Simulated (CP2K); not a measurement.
## How a calculation on CaHCl (P4/nmm, 6 atoms in the cell) responds to its settings

```yaml
crystal:
  lattice:
    - [3.84400, 0.00000, 0.00000]
    - [0.00000, 3.84400, 0.00000]
    - [0.00000, 0.00000, 6.83700]
  atoms:
    - { symbol: Cl, position: [0.50000, 0.00000, 0.64950] }
    - { symbol: Cl, position: [0.00000, 0.50000, 0.35050] }
    - { symbol: H, position: [0.00000, 0.00000, 0.00000] }
    - { symbol: H, position: [0.50000, 0.50000, 0.00000] }
    - { symbol: Ca, position: [0.50000, 0.00000, 0.19490] }
    - { symbol: Ca, position: [0.00000, 0.50000, 0.80510] }
```

Base run A: CP2K with PBEsol, GPW, DZVP-MOLOPT-SR-GTH basis, GTH-PBE potentials (GTH_POTENTIALS), self-consistent single point.

Its settings: CUTOFF = 500 Ry; REL_CUTOFF = 40 Ry; SMEAR/METHOD = FERMI_DIRAC; ELECTRONIC_TEMPERATURE = 1578.21 K; KPOINTS/SCHEME = MONKHORST-PACK 6 6 4; GAMMA_CENTERED = T; XC_FUNCTIONAL = PBE:PBESOL; Cl/BASIS_SET = DZVP-MOLOPT-SR-GTH; Cl/POTENTIAL = GTH-PBE-q7; H/BASIS_SET = DZVP-MOLOPT-SR-GTH; H/POTENTIAL = GTH-PBE-q1; Ca/BASIS_SET = DZVP-MOLOPT-SR-GTH; Ca/POTENTIAL = GTH-PBE-q10; METHOD = GPW; EPS_DEFAULT = 1e-11; NGRIDS = 5; SCF_GUESS = ATOMIC; EPS_SCF = 1e-06; MAX_SCF = 100; ADDED_MOS = 7.

The starting cell comes from a database of published, mostly measured structures (it also holds non-ambient and calculated ones), without a prior relaxation at this level. Values carry the incompleteness of an atom-centred basis. The potentials were made for another functional than the one used.

ΔF is the free energy per atom less that of run A. 

Runs:
- B: MACDONALD 3 3 2 0.1666666667 0.1666666667 0, default
- C: MACDONALD 4 4 3 0 0 0.1666666667, default
- D: MACDONALD 5 5 3 0.1 0.1 0.1666666667, default
- E: MONKHORST-PACK 6 6 4, default
- F: MACDONALD 6 6 4 0.08333333333 0.08333333333 0, default

```csv
run,ΔF (meV/atom),pressure (GPa),largest force (eV/Å),gap on the mesh (eV),k-points
A,0.00,-2.23,0.069,3.714,76
B,-1.80,-2.27,0.084,4.617,18
C,-0.21,-2.23,0.070,4.290,48
D,-0.03,-2.23,0.069,4.083,75
E,-0.01,-2.23,0.069,4.021,72
F,0.00,-2.23,0.069,3.767,144
```

Run B against A: The free energy drops by 1.8 meV/atom, the pressure hardly changes (-2.23 to -2.27 GPa), the largest force goes from 0.069 to 0.084 eV/Å and the gap on the mesh goes from 3.714 to 4.617 eV.

Run F against A: The free energy is nearly the same (within 1 meV/atom), the pressure stays at -2.23 GPa, the largest force stays at 0.069 eV/Å and the gap on the mesh goes from 3.714 to 3.767 eV.

Run C against A: The free energy stays essentially unchanged (within 1 meV/atom), the pressure stays at -2.23 GPa, the largest force moves little (0.069 to 0.070 eV/Å) and the gap on the mesh goes from 3.714 to 4.290 eV.
